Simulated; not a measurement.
**Step by step: reaction energy**

Subject: the reaction energy. Reaction: SrFeO3 (cubic perovskite) + 1/2 H2 (gas) → SrFeHO3 (Pm). The sign is products less reactants.

SrFeHO3 (Pm), 12 atoms in the cell; this is a cell whose start was taken from, or built on, an entry of a structure database, and that this text hasn't matched to a measured one; metallic (partly filled levels) with r2SCAN; spin state with r2SCAN: moments up on 1 and down on 1 atoms, net moment 0.2 μB a cell. Conventional cell: a = 3.8654 Å, b = 3.8094 Å, c = 9.4288 Å, α = 90.00°, β = 101.24°, γ = 90.00°.

SrFeO3 (cubic perovskite, Pm-3m), 5 atoms in the cell; spin state with r2SCAN: net moment 3.9 μB a cell. Conventional cell: a = b = c = 3.827 Å, α = β = γ = 90.00°.

The program with PAW potentials; structures come from r2SCAN relaxations, nuclei static, no net charge. The program runs with its default PAW set. Other levels take these structures. The lattices are those relaxed with r2SCAN, so at other levels the solids can be strained, which adds to the spread. A dispersion term (D3(BJ), or D4 for r2SCAN) was computed beside these levels and is taken off wherever the name lacks it. The PAW files were made for PBE and serve at the other functionals too. Space groups of crystals are read within 0.01 Å. The d electrons get no Hubbard U. No search over spin orders was made beyond those shown. Where moments are parallel, another order may lie lower. The state moves with the level: SrFeHO3 (Pm) has a net moment of 0.5 μB with LDA and 0.2 μB with r2SCAN; SrFeO3 (cubic perovskite) has a net moment of 3.4 μB with LDA and 3.9 μB with r2SCAN.

Total energies of the cells in eV, at zero smearing width. They compare only within one column; the weights balance every element.

```tsv
cell	atoms	weight	r2SCAN	LDA
SrFeHO3 (Pm)	12	+1	-19533.88089	-19097.62317
SrFeO3 (cubic perovskite)	5	−2	-9750.36495	-9533.05963
H2 (gas)	2	−1	-31.89131	-30.94649
```

r2SCAN: (-19533.88089) − 2 × (-9750.36495) − (-31.89131) = -1.260 eV; dividing by 2 gives -0.63 eV.

LDA: (-19097.62317) − 2 × (-9533.05963) − (-30.94649) = -0.557 eV; dividing by 2 gives -0.28 eV.

What follows from the r2SCAN value: Per mole of the reaction as written, -0.630 eV × 96.485 = -60.8 kJ.
